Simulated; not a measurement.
Functionals compared on NH3 on the 1x1 (111) surface of fcc Ir, one in a 2x2 cell, started at the site 'top Ir', in the program (plane waves, PAW). The structure was relaxed with PBE; the other rows are single points on it, each with its references at the same level. Cutoff 420 eV.

Slab: 20 atoms, 6.6 Å thick at the start under the adsorbate (thin: gaps and levels are the slab's own); k 6x6x1, smearing 0.1 eV, dipole-corrected; 8 atoms held, the rest relaxed; symmetry of the start imposed; no spin, no spin-orbit, no U, no dispersion correction. At the end it is bonded to Ir. In PBE it is, or lies within 0.03 eV of, the lowest of the starts that converged. These notes are the PBE run's. Adsorption energies are against NH3(g). A negative adsorption energy means that the adsorbate is more stable on the surface than in its reference.

```tsv
functional	adsorption energy (eV)	work function of the top face (eV)	change of the work function (eV)	rough cost of the single point
PBE	-0.73	2.59	-2.90	–
RPBE	…	…	…	roughly 80 core-seconds
```

### Question
Some entries are withheld; supply them.

### Answer

- RPBE, adsorption energy (eV): -0.41
- RPBE, work function of the top face (eV): 2.49
- RPBE, change of the work function (eV): -2.85

The program is an electronic-structure code.
